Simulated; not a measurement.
## BP: B → In

Take BP in the zinc blende structure (space group F-43m, No. 216; a = 4.536 Å) as the base.

It is then changed as follows: In takes the place of B on all its sites, then cell and atoms are relaxed.

All numbers come from plane-wave PAW DFT at the r2SCAN level (unnamed code 500 eV), no SOC, earlier PAW set. k-mesh 10×10×10 (Γ-centred); smearing 0.05 eV (Fermi–Dirac), for the changed cell.

- Volume per atom: 25.77 Å³ (base 11.67 Å³)
- Density: 4.70 g/cm³ (base 2.97 g/cm³)
- Lattice parameter a: 5.908 Å (base 4.536 Å)
- Space group: F-43m (No. 216) (base F-43m (No. 216))
- Shortest interatomic distance: 2.558 Å (base 1.964 Å)
- Band gap: 1.02 eV (base 1.41 eV)
- Gap character: direct at Γ (base indirect, Γ → Γ–X (83 % along))
- Electron mass (principal values): 0.073 mₑ (at Γ) (base 0.22, 0.22, 1.3 mₑ (off the special points))

Final structure:

```
InP
1.0
    0.00000     2.95385     2.95385
    2.95385     0.00000     2.95385
    2.95385     2.95385     0.00000
P In
1 1
Direct
  0.25000   0.25000   0.25000
  0.00000   0.00000   0.00000
```

Cost of the whole job for the changed cell (relaxation, final SCF and bands): around 2.2 core-minutes (rough).

Masses are band curvatures over ±0.01 Å⁻¹ around the edge. One number stands for values within 4 % of each other. Stability against distortions was not tested.
